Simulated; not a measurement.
# Response to strain in C

The reference is C in the diamond structure (space group Fd-3m, No. 227; a = 3.5716 Å). Axes: x, y, z lie along the cube axes.

Strains are applied to the cell and any free atomic positions relax.

Calculations: unnamed code, PBE, PAW, cutoff 420 eV, no SOC.

Notes on the quantities. energy relative to the base: free energy F.

```tsv
uniaxial strain ε_zz (%)	energy relative to the base (meV/atom)
-3	17.3
-2.5	11.9
-2	7.6
-1.5	?
-1	1.9
-0.5	0.5
0	0.0
```

Problem. Fit ΔE = Aε² + Bε³ (ε in %) to the rows shown and predict the withheld row.

Solution. Least squares on the printed values gives A = 1.85 and B = -0.023 meV/atom (largest residual 0.0 meV/atom); this predicts 4.2 meV/atom, and the run gives 4.3 meV/atom, in agreement.

Whether these cells are dynamically stable was not tested.
